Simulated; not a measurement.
# Ru, response to strain

The parent structure is Ru in the hcp (Mg type) structure (space group P6_3/mmc, No. 194; relaxed with 0.1 eV smearing).

```
Ru
1.0
    2.72191     0.00000     0.00000
   -1.36096     2.35725     0.00000
    0.00000     0.00000     4.29398
Ru
2
Direct
  0.66667   0.33333   0.75000
  0.33333   0.66667   0.25000
```

Cartesian axes are those of the cell as printed.

Strains are applied to the cell and any free atomic positions relax.

Calculations: PBE (PAW; 420 eV plane waves; no SOC).

Candidates:
(a) tensor shear ε_xz = +0.29 %
(b) tensor shear ε_xz = +0.86 %
(c) tensor shear ε_xz = +1.71 %

Notes on the quantities. energy relative to the base: free energy F.

Question: Order them by energy relative to the base, lowest first.

Answer: (a) tensor shear ε_xz = +0.29 % (+0.3 meV/atom), (b) tensor shear ε_xz = +0.86 % (+2.3 meV/atom), (c) tensor shear ε_xz = +1.71 % (+9.2 meV/atom)

No phonon test of stability was made. The final runs are not spin-polarised.
